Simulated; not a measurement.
ZnS, response to strain

Start from ZnS in the zinc blende structure (space group F-43m, No. 216; a = 5.3566 Å). Axes: x, y, z lie along the cube axes.

Strains are applied to the cell and any free atomic positions relax.

The values are results of PBEsol, spin-orbit coupling left out, not measurements.

Notes on the quantities. pressure: mean of the normal stresses, compression positive; energy relative to the base: free energy F.

```csv
change,pressure,band gap,energy relative to the base,volume per atom,electron mass
base,-0.01 GPa,2.09 eV,0 meV/atom,19.21 Å³,0.17 mₑ (at Γ)
uniaxial strain ε_zz = −3.00 %,2.54 GPa,2.14 eV,+5.9 meV/atom,18.64 Å³,0.17 mₑ (at Γ)
uniaxial strain ε_zz = −2.50 %,2.09 GPa,2.13 eV,+4.1 meV/atom,18.73 Å³,0.17 mₑ (at Γ)
uniaxial strain ε_zz = −1.50 %,1.22 GPa,2.11 eV,+1.4 meV/atom,18.92 Å³,0.17 mₑ (at Γ)
uniaxial strain ε_zz = −0.50 %,0.39 GPa,2.09 eV,+0.2 meV/atom,19.12 Å³,0.17 mₑ (at Γ)
uniaxial strain ε_zz = +0.50 %,-0.40 GPa,2.06 eV,+0.2 meV/atom,19.31 Å³,0.17 mₑ (at Γ)
uniaxial strain ε_zz = +1.50 %,-1.15 GPa,2.00 eV,+1.4 meV/atom,19.50 Å³,0.16 mₑ (at Γ)
uniaxial strain ε_zz = +2.00 %,-1.51 GPa,1.97 eV,+2.5 meV/atom,19.60 Å³,0.16 mₑ (at Γ)
uniaxial strain ε_zz = +2.50 %,-1.87 GPa,1.95 eV,+4.0 meV/atom,19.69 Å³,0.16 mₑ (at Γ)
uniaxial strain ε_zz = +3.00 %,-2.21 GPa,1.92 eV,+5.7 meV/atom,19.79 Å³,0.16 mₑ (at Γ)
```

Masses are band curvatures over ±0.01 Å⁻¹ around the edge. No phonon test of stability was made.
